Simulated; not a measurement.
Consider this model of amorphous B$_{14}$P$_{14}$O$_{56}$.

```
BO4P
1.0
   10.58113    -0.61203    -0.06004
   -0.61203    10.27290    -0.00513
   -0.06004    -0.00513    11.10992
B P O
14 14 56
Direct
  0.27835   0.58900   0.94996
  0.59946   0.85034   0.81037
  0.91158   0.17854   0.66128
  0.78614   0.81796   0.50420
  0.55888   0.35825   0.13939
  0.47536   0.26566   0.76232
  0.95157   0.42723   0.64005
  0.78266   0.42714   0.47862
  0.79072   0.95722   0.69943
  0.09349   0.55729   0.79742
  0.91135   0.88310   0.31831
  0.45329   0.70352   0.24305
  0.11705   0.14780   0.55613
  0.92862   0.09756   0.21651
  0.77176   0.45965   0.05900
  0.25981   0.09140   0.74428
  0.77294   0.29480   0.25888
  0.33510   0.86777   0.40042
  0.29687   0.15154   0.38255
  0.16363   0.23457   0.16659
  0.37941   0.86000   0.65899
  0.63946   0.22634   0.94815
  0.58842   0.44740   0.62509
  0.33083   0.47121   0.16691
  0.98998   0.66113   0.98735
  0.01776   0.90207   0.11202
  0.45457   0.80501   0.01083
  0.62263   0.61455   0.43172
  0.34374   0.59676   0.24266
  0.95382   0.81634   0.22033
  0.53964   0.26793   0.03846
  0.42117   0.84639   0.52073
  0.20232   0.18446   0.65039
  0.05710   0.49766   0.69286
  0.52432   0.52892   0.51535
  0.33728   0.00564   0.65354
  0.82258   0.90546   0.59130
  0.72395   0.88251   0.78576
  0.76346   0.34733   0.96343
  0.80885   0.16691   0.20925
  0.99128   0.14345   0.57109
  0.73304   0.53458   0.40425
  0.41863   0.81944   0.30010
  0.56298   0.78351   0.91440
  0.81499   0.32450   0.38843
  0.43203   0.94119   0.02683
  0.62978   0.30205   0.23970
  0.50176   0.72740   0.12267
  0.64203   0.53631   0.72105
  0.67784   0.36467   0.55395
  0.51324   0.88656   0.72292
  0.93947   0.02269   0.10398
  0.15633   0.92340   0.11415
  0.83106   0.08655   0.72147
  0.56066   0.65107   0.31530
  0.16290   0.11468   0.44509
  0.37287   0.18584   0.80417
  0.96095   0.80745   0.99704
  0.46992   0.34535   0.66312
  0.31893   0.49468   0.02987
  0.85562   0.80232   0.40515
  0.68505   0.09880   0.95575
  0.59118   0.26829   0.82013
  0.00450   0.63508   0.85001
  0.33211   0.71552   0.95615
  0.84253   0.58655   0.00967
  0.84492   0.41368   0.17401
  0.20315   0.53962   0.85640
  0.03386   0.20734   0.22991
  0.08158   0.61078   0.07015
  0.90932   0.30658   0.68989
  0.20797   0.38758   0.21486
  0.17191   0.01628   0.82488
  0.25965   0.15490   0.24266
  0.37515   0.26790   0.42816
  0.17739   0.22487   0.03658
  0.91551   0.01511   0.32089
  0.63785   0.48333   0.09674
  0.89393   0.47669   0.54349
  0.36928   0.02438   0.38525
  0.66910   0.73702   0.51222
  0.44167   0.38985   0.18727
  0.28676   0.75507   0.70263
  0.20006   0.82099   0.41140
```

Methods: PBE, scalar-relativistic without spin-orbit coupling; r2SCAN, scalar-relativistic without spin-orbit coupling; HSE06, scalar-relativistic without spin-orbit coupling. Neutral PBE cell, which sets geometry, pressure and energy: sampling: a 2×2×2 Γ-centred mesh; Fermi-Dirac width 0.02 eV; no spin polarisation. Exact exchange is cut at the faces of this 10 Å cell, which leaves hybrid gaps a finite-size error.

It comes from a melt-quench run on a machine-learned potential (CHGNet), relaxed afterwards by DFT. O atoms were pushed apart under 1.9 Å during the dynamics, to hinder bonds among them. The hot cell started wider than the set density and was brought back towards it in steps. It is the lowest in DFT energy of 2 quenches. It is a model cell: composition and starting density were chosen by hand, and all elements were melted together. No dispersion term was used. Its density started from a set value of 2.17 and ended at 2.04 g/cm³. Cooling (nominally 310 K/ps over its main leg) ran many orders faster than in experiment, which tends to leave more defects and strain. Values belong to this one cell and scatter from quench to quench. Volume and shape were free in the relaxation.

Question: Give the pressure, the energy against reference phases and the spacing of the highest filled and lowest empty levels.

Answer: 
| Quantity | Result |
|---|---|
| Pressure on a 2×2×2 Γ-centred mesh | 0.03 GPa |
| Largest force and stress component on that mesh (the relaxation ran on the zone centre alone) | 0.03 eV/Å and 0.1 GPa |
| Energy relative to BPO4 (I-4) (lowest mix at this level among the phases computed, not always the ambient ones) | 0.155 eV/atom |
| Level gap on a 2×2×2 Γ-centred mesh (PBE) | 4.84 eV |
| Level gap at the zone centre (PBE) | 4.84 eV |
| Level gap at the zone centre (r2SCAN) | 5.50 eV |
| Level gap at the zone centre (HSE06) | 6.64 eV |
| Distance between the nearest levels spread over more than a fifth of the atoms or a third of the atoms of their main element (six at least) (PBE, zone centre) | 6.27 eV |

Question: At PBE and the zone centre, how localised are the states just below and above the Fermi level (participation number: the atoms over which a state spreads)?

Answer: The highest filled state is spread over 2.1 atoms' worth, largest on O46, with weights by element (charge in smoothed Voronoi cells) O 0.91, P 0.07, B 0.01. The lowest empty state is spread over 29.6 atoms' worth, largest on P15, with weights by element (charge in smoothed Voronoi cells) O 0.66, P 0.27, B 0.07.

At PBE the levels at the filled edge of the gap are localised (band-tail or defect states), and the nearest spread-out levels lie 6.3 eV apart at the zone centre.

Cut-offs for bonds: B-B 1.97 Å, B-P 2.23 Å, B-O 1.74 Å, P-P 2.50 Å, P-O 1.88 Å, O-O 1.58 Å. Two cations that share two anions don't count as bonded, nor two that share one unless they lie closer than B-B 1.80 Å, B-P 2.04 Å, P-P 2.29 Å.

Added carriers, by the program with PBE, scalar-relativistic without spin-orbit coupling on the zone centre alone. Charged cells keep the cell fixed and stand in a uniform background, with no image correction, at a width of 0.01 eV; where the count is odd the moment is locked at 1 μB, unless the neutral cell bore moments. Each starts from the undistorted neutral geometry alone. PBE's self-interaction favours spread-out carriers, so it can miss traps that a hybrid finds.

Question: What happens at PBE when the cell takes an extra electron and the atoms relax?

Answer: Relaxation lowers the charged cell by 2.08 eV. The largest moves are O62 0.78 Å, O39 0.70 Å, O66 0.56 Å, B1 0.55 Å. The level that holds the added charge spreads over 4.3 atoms' worth, most on P15 (weight 0.40): a localised (trapped) carrier, which neighbours of that atom can share. Bonds formed: B1-O70. Made neutral again at that geometry, the cell lies +2.67 eV from the neutral start (a closed shell was imposed there, with levels 0.11 eV apart, so this is an upper bound).

Question: What happens at PBE when the cell takes a hole and the atoms relax?

Answer: Relaxation lowers the charged cell by 0.22 eV. The largest moves are O53 0.30 Å, O61 0.16 Å, O30 0.15 Å, O76 0.14 Å. The level that was emptied spreads over 6.1 atoms' worth, most on O53 (weight 0.26): a partly localised carrier. No bond crosses its cut-off with a change of over 0.15 Å. Made neutral again at that geometry, the cell lies +0.41 eV from the neutral start.

A PBE run started with 1 μB on atoms that lack a bond or may hold spare charge lost its moments; other starts weren't tried.
